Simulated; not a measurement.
SiSe2: x(Re) = 0.5, 12 atoms, P-1

Take SiSe2 (space group Ibam, No. 72; a = 6.301 Å, b = 9.302 Å, c = 5.856 Å; made of chains) as the base.

The other end (x = 1) is ReSe₂ (space group Ibam, No. 72; a hypothetical phase, not in the database extracts checked; made of chains): 26.13 Å³/atom, gap zero; this end may not be an ambient phase.

The change: Re replaces 50.0 % of the Si, ordered in a cell of 12 atoms (starting symmetry P-1) and fully relaxed.

All numbers come from PBEsol (PAW; 420 eV plane waves; without spin-orbit coupling). Γ-centred 7×7×6 mesh, Fermi–Dirac width 0.05 eV, for the changed cell.

The volume per atom goes up by 0.67 Å³, from 28.60 Å³ to 29.27 Å³ and the density goes up by 1.41 g/cm³ to 5.01 g/cm³. The band gap changes from 1.65 eV to zero and the mixing energy comes out as +0.15 eV/atom (to 0.01 eV only: unlike meshes or grids) (against an end that may be hypothetical). The deviation of the volume from the linear (Vegard-type) interpolation comes out as +7.0 % and the mean first-shell distances comes out as Si–Se 2.335 Å (end compound 2.289 Å), Re–Se 2.341 Å (end compound 2.356 Å).

Final structure:

```xyz
12
Lattice="6.6629 0.0000 0.0000 -0.7954 6.9028 0.0000 -0.4121 -0.8366 7.6364" Properties=species:S:1:pos:R:3 pbc="T T T"
Se     4.2982     2.7750     4.6215
Se     0.7231     6.4425     0.9626
Se     1.5181    -0.1797     4.7738
Se     4.4574     3.7893     0.7847
Se     0.9980     2.2769     6.8517
Se     3.9373     6.2458     2.8626
Se     4.7323    -0.3764     6.6738
Se     1.1572     3.2912     3.0149
Si     2.0867     2.1104     4.7598
Re     5.0770     6.0355     0.8410
Re     0.3785     0.0306     6.7954
Si     3.3687     3.9558     2.8766
```

These are small ordered cells, not random alloys; other orderings at the same x differ. With Re present, leaving out spin-orbit coupling can change the band edges. Stability against distortions was not tested. The final runs are not spin-polarised. No dispersion term is included in the PBEsol runs. ReSiSe4 has a high density of states at the Fermi level and may be magnetic at this level. Under x(Re) = 0.5, 12 atoms, P-1 the cell changed shape so far that it is another structure. The zero or small gap of ReSiSe4 can change with the level of theory.
